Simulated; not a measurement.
Data:

```
CELL_PARAMETERS angstrom
      4.05976     0.00000     0.00000
     -2.02988     3.51586     0.00000
      0.00000     0.00000     7.65813
ATOMIC_POSITIONS crystal
  I  0.66667 0.33333 0.25318
  Hg 0.33333 0.66667 0.50000
  I  0.66667 0.33333 0.74682
```

This is a hypothetical layered form of HgI2, with Hg in trigonal prisms of I and each layer straight above the last. It is not the known red phase, where Hg is tetrahedral. No spin polarisation.

Method: plane-wave PAW DFT at the PBEsol-D3(BJ) level (unnamed code 420 eV), no spin-orbit coupling. Γ-centred 13×13×6 mesh, Fermi–Dirac width 0.05 eV.

**Question.** Predict the gap character and band gap.

**Answer.** The gap character (in this cell's own zone, which can be folded) comes out as indirect, K → M and the band gap comes out as 0.31 eV.

With Hg and I present, leaving out spin-orbit coupling can shift gaps and masses markedly. Relaxations keep the symmetry of their start, so a distortion to a lower symmetry or another phase is not found.
